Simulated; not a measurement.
## Convergence test for Ba2NiOsO6 (P-3m1, 30 atoms in the cell)

```xyz
30
Lattice="5.6283 0.0000 0.0000 -2.8142 4.8743 0.0000 0.0000 0.0000 13.8142" Properties=species:S:1:pos:R:3 pbc="T T T"
Ba     0.0000     3.2495     1.3952
Ba     2.8142     1.6248    12.4190
O      1.4074     2.4370     3.4535
O      2.8142     0.0003     3.4535
O      4.2210     2.4370     3.4535
O      1.4068     2.4373    10.3606
O     -1.4068     2.4373    10.3606
O      0.0000     4.8739    10.3606
Ba     0.0000     3.2495     5.7053
Ba     2.8142     1.6248     8.1089
Ni     0.0000     3.2495     9.0897
Ni     2.8142     1.6248     4.7245
Ba     0.0000     0.0000     3.4535
Ba     0.0000     0.0000    10.3606
Os     0.0000     0.0000     6.9071
O      4.2212     0.8124     5.7564
O      2.8142     3.2495     5.7564
O      1.4071     0.8124     5.7564
O     -1.4071     4.0619     8.0578
O      1.4071     4.0619     8.0578
O      0.0000     1.6248     8.0578
Ni     0.0000     0.0000     0.0000
Os     0.0000     3.2495    11.6315
Os     2.8142     1.6248     2.1826
O      4.2212     0.8124     1.1507
O      2.8142     3.2495     1.1507
O      1.4071     0.8124     1.1507
O     -1.4071     4.0619    12.6635
O      1.4071     4.0619    12.6635
O      0.0000     1.6248    12.6635
```
Moments meant for the start (each program seeds them in its own way; μB, in the order of the atoms Ba Ba O O O O O O Ba Ba Ni Ni Ba Ba Os O O O O O O Ni Os Os O O O O O O): 0.0 0.0 0.0 0.0 0.0 0.0 0.0 0.0 0.0 0.0 2.0 2.0 0.0 0.0 0.0 0.0 0.0 0.0 0.0 0.0 0.0 2.0 0.0 0.0 0.0 0.0 0.0 0.0 0.0 0.0.

Level of theory: PBEsol, default PAW files made with PBE (plane waves).

The starting cell comes from a database of published, mostly measured structures (it also holds non-ambient and calculated ones), without a prior relaxation at this level. Its lattice was rescaled by a random factor within 2.5 % of one. The magnetic order is the one reached from the typed start; others were not searched systematically. The program warned that, by what it read of turns of the moments, another magnetic order lies lower. In the base run, forces exceed 1 eV/Å. The program's pressure includes its estimate of the finite-basis (Pulay) stress. Without a gap this mesh is coarse (it stands for a supercell whose shortest vector is 14 Å).

Held fixed: kpoints.mp_grid.grid = 3 3 1; hamiltonian.xc = pbesol; hamiltonian.pseudopotentials = {kind: paw} (the program's default PAW files); magnetization.spin_polarized = true; scf.occupations.method = fermi_dirac; scf.occupations.width = 0.1 eV.

ΔF is the free energy per atom less that of the last row (840 eV).

The first pressure column holds the program's estimate of the finite-basis (Pulay) stress, which hides part of the cutoff error; the other is without it.

The magnetic state is not the same in all runs (site moments differ, or a search went on to a lower state), so steps between rows are not convergence errors alone.

The series runs over basis.ecutwfc = 170 eV; 210 eV; 250 eV; 295 eV; 335 eV; 380 eV; 420 eV; 485 eV; 545 eV; 630 eV; 735 eV; 840 eV.

**Question.** From which setting on does the energy stay within 0.5 meV/atom of the last one?

**Answer.** From basis.ecutwfc = 630 eV on; the one before it is off by 0.69 meV/atom.

**Question.** From which setting on does the pressure stay within 0.1 GPa of the last one?

**Answer.** From basis.ecutwfc = 380 eV on; the one before it is off by 0.12 GPa. The value it settles on is -0.99 GPa at this level of theory and with the other settings as held.

```tsv
basis.ecutwfc	ΔF (meV/atom)	pressure (GPa)	largest force (eV/Å)	size of the net moment (μB/atom)	pressure at a fixed set of plane waves (GPa)	plane waves	iterations
170 eV	13920.9	32.32	3.256	0.04	-537.11	1835	56
210 eV	4565.5	3.32	2.636	0.33	-226.49	2649	39
250 eV	1428.8	-5.04	2.701	0.37	-90.56	3413	25
295 eV	382.3	-2.33	2.236	0.38	-31.14	4341	26
335 eV	104.1	-0.87	2.171	0.39	-10.98	5327	27
380 eV	21.5	-0.97	2.180	0.39	-3.51	6337	26
420 eV	5.0	-0.99	2.186	0.39	-1.61	7391	26
485 eV	0.99	-0.98	2.186	0.39	-1.03	9211	26
545 eV	0.69	-0.99	2.186	0.39	-1.00	11045	25
630 eV	0.36	-0.99	2.186	0.39	-1.00	13701	26
735 eV	0.20	-0.99	2.186	0.39	-1.00	17209	26
840 eV	0.00	-0.99	2.186	0.39	-1.01	20831	26
```

Keys are those of the program.
